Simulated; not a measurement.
Effect of strain tensor (xx, yy, zz, yz, xz, xy) = (−1.96, +2.51, −0.87, −0.33, −0.66, +0.01) % on C

The parent structure is C in the graphite type structure (space group P6_3/mmc, No. 194; a = 2.458 Å, c = 6.563 Å; layered, stacked along the Cartesian z axis). Axes: x lies along a and z along c of the hexagonal cell.

Now apply this change: the symmetric strain tensor [-0.0196 0.0001 -0.0066; 0.0001 0.0251 -0.0033; -0.0066 -0.0033 -0.0087], atoms relaxed at fixed cell.

Computed with PBEsol-D3(BJ) (PAW; 420 eV plane waves; no spin-orbit coupling). Settings: 15×15×5 k-points, 0.05 eV Fermi–Dirac smearing.

```csv
quantity,base,changed,shift
volume per atom,8.59 Å³,8.55 Å³,-0.033 Å³
shortest interatomic distance,1.419 Å,1.412 Å,-0.007 Å
energy relative to the base (free energy F),0 meV/atom,+24 meV/atom,+24 meV/atom
largest internal atomic displacement,–,0.051 Å,–
"stress (xx, yy, zz, yz, xz, xy; compression positive) (rough)",–,"(16.9, -22.8, 0.4, 0.1, -0.1, -0.1) GPa",–
```

Without a gap, meshes like the base's 15×15×5 leave anisotropic stresses uncertain by several tenths of a GPa, and small strain energies with them. Whether these cells are dynamically stable was not tested. Strain of this size moves graphite's band crossings away from the K point without opening a real gap, but a k-mesh that misses the moved crossings can show a false one.
